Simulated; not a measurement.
A bare Li wire along [100], 9 atoms a period, off equilibrium:

```yaml
crystal:
  lattice:
    - [18.00000, 0.00000, 0.00000]
    - [0.00000, 18.00000, 0.00000]
    - [0.00000, 0.00000, 3.44000]
  atoms:
    - { symbol: Li, position: [0.30889, 0.50000, 0.00000] }
    - { symbol: Li, position: [0.40444, 0.40444, 0.50000] }
    - { symbol: Li, position: [0.40444, 0.59556, 0.50000] }
    - { symbol: Li, position: [0.50000, 0.30889, 0.00000] }
    - { symbol: Li, position: [0.50000, 0.50000, 0.00000] }
    - { symbol: Li, position: [0.50000, 0.69111, 0.00000] }
    - { symbol: Li, position: [0.59556, 0.40444, 0.50000] }
    - { symbol: Li, position: [0.59556, 0.59556, 0.50000] }
    - { symbol: Li, position: [0.69111, 0.50000, 0.00000] }
```

Computed with PBE (plane waves to 420 eV, PAW). Mesh 1×1×18. No spin polarisation. One-dimensional cell, images about 11 Å apart. An idealised model, cut from the bulk lattice. Fermi–Dirac width 0.05 eV.

What forces act on the atoms (eV/Å, in the order given)?


```json
[
 {"atom": "Li1", "Fx": "-0.005", "Fy": "0.000", "Fz": "0.000"},
 {"atom": "Li2", "Fx": "0.066", "Fy": "0.066", "Fz": "0.000"},
 {"atom": "Li3", "Fx": "0.066", "Fy": "-0.066", "Fz": "0.000"},
 {"atom": "Li4", "Fx": "0.000", "Fy": "-0.005", "Fz": "0.000"},
 {"atom": "Li5", "Fx": "0.000", "Fy": "0.000", "Fz": "0.000"},
 {"atom": "Li6", "Fx": "0.000", "Fy": "0.005", "Fz": "0.000"},
 {"atom": "Li7", "Fx": "-0.066", "Fy": "0.066", "Fz": "0.000"},
 {"atom": "Li8", "Fx": "-0.066", "Fy": "-0.066", "Fz": "0.000"},
 {"atom": "Li9", "Fx": "0.005", "Fy": "0.000", "Fz": "0.000"}
]
```
